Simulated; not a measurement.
Start of a relaxation of (AlN)4/(GaN)4 wurtzite (10-10) superlattice on GaN:

```yaml
crystal:
  lattice:
    - [3.21813, 0.00000, 0.00000]
    - [0.00000, 5.24372, 0.00000]
    - [0.00000, 0.00000, 21.70875]
  atoms:
    - { symbol: Al, position: [0.00000, 0.00000, 0.00000] }
    - { symbol: N, position: [0.00000, 0.37600, 0.00000] }
    - { symbol: Al, position: [0.50000, 0.50000, 0.04054] }
    - { symbol: N, position: [0.50000, 0.87600, 0.04054] }
    - { symbol: Al, position: [0.50000, 0.00000, 0.12162] }
    - { symbol: N, position: [0.50000, 0.37600, 0.12162] }
    - { symbol: Al, position: [0.00000, 0.50000, 0.16216] }
    - { symbol: N, position: [0.00000, 0.87600, 0.16216] }
    - { symbol: Al, position: [0.00000, 0.00000, 0.24324] }
    - { symbol: N, position: [0.00000, 0.37600, 0.24324] }
    - { symbol: Al, position: [0.50000, 0.50000, 0.28378] }
    - { symbol: N, position: [0.50000, 0.87600, 0.28378] }
    - { symbol: Al, position: [0.50000, 0.00000, 0.36486] }
    - { symbol: N, position: [0.50000, 0.37600, 0.36486] }
    - { symbol: Al, position: [0.00000, 0.50000, 0.40540] }
    - { symbol: N, position: [0.00000, 0.87600, 0.40540] }
    - { symbol: Ga, position: [0.00000, 0.00000, 0.48874] }
    - { symbol: N, position: [0.00000, 0.37600, 0.48874] }
    - { symbol: Ga, position: [0.50000, 0.50000, 0.53153] }
    - { symbol: N, position: [0.50000, 0.87600, 0.53153] }
    - { symbol: Ga, position: [0.50000, 0.00000, 0.61712] }
    - { symbol: N, position: [0.50000, 0.37600, 0.61712] }
    - { symbol: Ga, position: [0.00000, 0.50000, 0.65991] }
    - { symbol: N, position: [0.00000, 0.87600, 0.65991] }
    - { symbol: Ga, position: [0.00000, 0.00000, 0.74549] }
    - { symbol: N, position: [0.00000, 0.37600, 0.74549] }
    - { symbol: Ga, position: [0.50000, 0.50000, 0.78829] }
    - { symbol: N, position: [0.50000, 0.87600, 0.78829] }
    - { symbol: Ga, position: [0.50000, 0.00000, 0.87387] }
    - { symbol: N, position: [0.50000, 0.37600, 0.87387] }
    - { symbol: Ga, position: [0.00000, 0.50000, 0.91667] }
    - { symbol: N, position: [0.00000, 0.87600, 0.91667] }
```

Calculation: PBE (plane waves to 420 eV, PAW). No spin–orbit coupling. Its k-point mesh 7×5×1, Fermi–Dirac width 0.01 eV.

Held fixed: cell quantities a, b, angles; free forces relaxed under 0.02 eV/Å.

Question: What does it relax into, and how much energy is released?

Answer: The energy falls by 0.125 eV, and the end has space group Pmc2_1, which the start had and the run cannot lower.

```yaml
crystal:
  lattice:
    - [3.21813, 0.00000, 0.00000]
    - [0.00000, 5.24372, 0.00000]
    - [0.00000, 0.00000, 21.78012]
  atoms:
    - { symbol: Al, position: [0.00000, 0.99794, 0.99955] }
    - { symbol: N, position: [0.00000, 0.37076, 0.00134] }
    - { symbol: Al, position: [0.50000, 0.49711, 0.03985] }
    - { symbol: N, position: [0.50000, 0.87176, 0.03858] }
    - { symbol: Al, position: [0.50000, 0.99560, 0.12145] }
    - { symbol: N, position: [0.50000, 0.37164, 0.12248] }
    - { symbol: Al, position: [0.00000, 0.49553, 0.16183] }
    - { symbol: N, position: [0.00000, 0.87165, 0.16082] }
    - { symbol: Al, position: [0.00000, 0.99553, 0.24357] }
    - { symbol: N, position: [0.00000, 0.37165, 0.24458] }
    - { symbol: Al, position: [0.50000, 0.49560, 0.28395] }
    - { symbol: N, position: [0.50000, 0.87164, 0.28292] }
    - { symbol: Al, position: [0.50000, 0.99711, 0.36555] }
    - { symbol: N, position: [0.50000, 0.37176, 0.36682] }
    - { symbol: Al, position: [0.00000, 0.49794, 0.40586] }
    - { symbol: N, position: [0.00000, 0.87076, 0.40406] }
    - { symbol: Ga, position: [0.00000, 0.00226, 0.48948] }
    - { symbol: N, position: [0.00000, 0.38140, 0.48856] }
    - { symbol: Ga, position: [0.50000, 0.50256, 0.53186] }
    - { symbol: N, position: [0.50000, 0.88039, 0.53232] }
    - { symbol: Ga, position: [0.50000, 0.00393, 0.61752] }
    - { symbol: N, position: [0.50000, 0.38068, 0.61726] }
    - { symbol: Ga, position: [0.00000, 0.50406, 0.65994] }
    - { symbol: N, position: [0.00000, 0.88073, 0.66017] }
    - { symbol: Ga, position: [0.00000, 0.00406, 0.74547] }
    - { symbol: N, position: [0.00000, 0.38073, 0.74524] }
    - { symbol: Ga, position: [0.50000, 0.50393, 0.78788] }
    - { symbol: N, position: [0.50000, 0.88068, 0.78814] }
    - { symbol: Ga, position: [0.50000, 0.00256, 0.87354] }
    - { symbol: N, position: [0.50000, 0.38039, 0.87308] }
    - { symbol: Ga, position: [0.00000, 0.50226, 0.91592] }
    - { symbol: N, position: [0.00000, 0.88140, 0.91684] }
```
